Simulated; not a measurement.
MgO: response to strain

The parent structure is MgO in the rock salt structure (space group Fm-3m, No. 225; a = 4.254 Å). Axes: x, y, z lie along the cube axes.

Strains are applied to the cell and any free atomic positions relax; under biaxial strain the out-of-plane vector relaxes too.

All numbers come from PBE (plane waves to 420 eV, PAW, spin-orbit coupling left out).

Notes on the quantities. energy relative to the base: free energy F.

```tsv
biaxial strain, plane normal [001], relaxed out of plane (%)	energy relative to the base (meV/atom)
0	0.0
1	1.7
2	?
2.5	10.1
3	14.2
```

Task: Fit ΔE = Aε² + Bε³ (ε in %) to the rows shown and predict the withheld row.

Result: Least squares on the printed values gives A = 1.79 and B = -0.071 meV/atom (largest residual 0.0 meV/atom); this predicts 6.6 meV/atom, and the run gives 6.6 meV/atom, in agreement.

Whether these cells are dynamically stable was not tested.

The program is a quantum-chemistry and plane-wave code.
